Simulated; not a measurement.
Structure of liquid or glassy (it is in mid-quench) Ti10Al12O38 (periodic cell): The frame is taken from the quench, at a set temperature of 1350 K (mean kinetic temperature of the ramp that ends there 1357 K), run with the CHGNet potential and a short-range wall. O atoms were pushed apart under 1.9 Å during the dynamics, to hinder bonds among them. The volume is set by the preparation, not predicted. It is a model cell: composition and starting density were chosen by hand, and all elements were melted together. The stretch lasted under a few ps.

```xyz
60
Lattice="9.0564 0.0000 0.0000 0.0000 9.0564 0.0000 0.0000 0.0000 9.0564" Properties=species:S:1:pos:R:3 pbc="T T T"
Ti     0.0713     5.6717     8.4478
Ti     0.4996     4.5219     2.6185
Ti     0.0353     8.1805     3.3702
Ti     6.1160     3.8343     3.3147
Ti     6.0112     2.5493     6.4944
Ti     3.2983     1.1720     6.3613
Ti     8.3822     4.2938     5.9565
Ti     0.9083     2.2121     4.4650
Ti     5.6056     5.7452     8.1252
Ti     1.5231     0.8058     0.6603
Al     2.7027     6.4637     0.3176
Al     3.9662     6.7330     6.3710
Al     4.6012     2.5155     0.2535
Al     3.6378     4.2157     2.3184
Al     4.7414     8.8293     1.0269
Al     4.5060     6.5351     2.9062
Al     5.9463     0.3680     3.8649
Al     7.4452     7.7325     6.4330
Al     7.7268     1.5794     2.0664
Al     7.0675     6.8676     1.7742
Al     8.5972     1.2377     7.6741
Al     1.4223     8.2636     6.8145
O      4.1702     2.4593     7.4207
O      8.7634     3.8375     7.6376
O      3.6876     5.8486     7.8004
O      5.9394     3.9850     7.6967
O      3.2874     8.3213     6.1619
O      1.1739     5.2279     0.7842
O      2.8933     2.2616     0.9449
O      6.8511     1.6674     7.6009
O      5.7901     7.0801     6.7042
O      5.1873     1.3505     5.1839
O      2.9728     8.2291     0.7100
O      7.0147     8.4015     4.7362
O      4.9887     4.0372     1.1717
O      8.7993     1.5571     0.5369
O      8.1761     6.1097     6.1971
O      8.6567     8.4888     7.4631
O      6.0454     1.9102     2.8313
O      3.2762     5.7470     1.8562
O      4.4173     4.1017     3.7799
O      6.5120     5.6657     2.9681
O      5.3107     7.1113     0.6530
O      6.6117     3.8079     5.2239
O      1.8131     3.5954     3.1788
O      4.1597     6.2595     4.6848
O      8.7792     1.2936     3.4490
O      1.4054     6.7544     7.6995
O      2.7634     1.6859     4.6210
O      1.6979     0.8477     7.3989
O      8.8409     6.5293     2.7804
O      0.8608     8.1100     5.0469
O      5.5305     1.0275     0.4387
O      7.3845     8.5676     2.1697
O      1.1444     9.0468     2.1952
O      0.2367     4.1469     4.4915
O      4.7518     8.2696     2.8328
O      8.8593     1.9687     5.9530
O      7.9370     3.4343     2.1487
O      7.5072     6.0696     0.2439
```

All values below come from PBE, scalar-relativistic without spin-orbit coupling (plane waves to 420 eV, PAW). Sampling: the zone centre alone; Fermi-Dirac width 0.1 eV; no spin polarisation.

What static pressure (without the ions' kinetic part) does the frame have on this sampling and cutoff?

-0.36 GPa

Give the forces on the atoms.


| atom | Fx | Fy | Fz |
|---|---|---|---|
| Ti1 | -1.50 | -2.14 | -0.87 |
| Ti2 | -4.13 | 1.47 | -2.04 |
| Ti3 | -1.06 | 1.44 | 3.50 |
| Ti4 | 0.53 | 0.15 | 0.16 |
| Ti5 | -4.02 | -0.04 | -2.37 |
| Ti6 | 2.01 | 0.37 | -3.32 |
| Ti7 | -3.42 | 1.35 | 0.66 |
| Ti8 | 0.25 | -0.85 | 0.51 |
| Ti9 | 1.37 | -0.22 | 1.90 |
| Ti10 | 2.83 | 0.98 | 1.82 |
| Al11 | -0.06 | 0.49 | -1.06 |
| Al12 | 1.23 | 1.28 | -5.14 |
| Al13 | -0.24 | 0.24 | -0.80 |
| Al14 | -2.36 | -5.05 | -1.22 |
| Al15 | -2.37 | -5.23 | 2.36 |
| Al16 | 1.03 | 0.83 | 3.63 |
| Al17 | -1.73 | -0.48 | -0.38 |
| Al18 | -0.79 | -0.02 | -3.63 |
| Al19 | -0.92 | 0.00 | -1.18 |
| Al20 | -0.08 | 0.03 | -0.01 |
| Al21 | -0.46 | 1.19 | -0.41 |
| Al22 | -1.17 | -0.94 | -2.97 |
| O23 | -0.54 | -1.23 | 0.23 |
| O24 | 1.61 | 2.17 | 1.88 |
| O25 | 0.64 | -0.67 | 2.32 |
| O26 | -0.11 | 3.78 | 1.20 |
| O27 | -1.18 | 1.18 | 1.89 |
| O28 | -0.07 | 0.45 | -0.48 |
| O29 | -0.90 | -1.50 | -0.29 |
| O30 | 3.03 | -2.59 | 1.24 |
| O31 | -0.68 | -1.49 | 2.69 |
| O32 | -0.33 | -0.10 | 2.18 |
| O33 | -0.56 | 0.65 | -1.82 |
| O34 | 2.13 | -0.65 | 1.70 |
| O35 | -0.17 | -1.49 | -0.39 |
| O36 | 1.31 | -1.28 | -1.82 |
| O37 | 0.59 | -1.36 | 1.26 |
| O38 | -0.58 | 1.08 | 0.32 |
| O39 | 1.52 | -0.76 | 0.31 |
| O40 | -0.53 | 3.14 | 0.23 |
| O41 | 1.09 | -1.04 | 0.56 |
| O42 | -2.44 | 0.58 | -0.65 |
| O43 | 1.06 | -0.94 | 0.03 |
| O44 | 1.91 | 0.18 | -0.97 |
| O45 | 3.18 | -0.75 | -2.40 |
| O46 | -0.66 | 0.67 | -0.12 |
| O47 | 0.55 | 0.38 | 0.82 |
| O48 | 0.58 | -0.66 | 1.85 |
| O49 | -2.55 | 0.01 | 2.47 |
| O50 | -0.61 | 0.86 | 2.32 |
| O51 | 0.76 | -2.13 | -0.85 |
| O52 | -0.41 | 0.29 | -0.66 |
| O53 | 0.38 | 3.02 | -0.91 |
| O54 | 0.58 | 1.29 | -0.15 |
| O55 | 1.28 | 0.13 | -1.76 |
| O56 | 0.29 | -0.14 | -0.18 |
| O57 | 0.77 | 2.07 | -0.10 |
| O58 | 0.97 | 0.76 | -0.05 |
| O59 | 1.95 | 1.55 | 0.72 |
| O60 | 1.21 | -0.31 | -1.74 |
(forces in eV/Å)
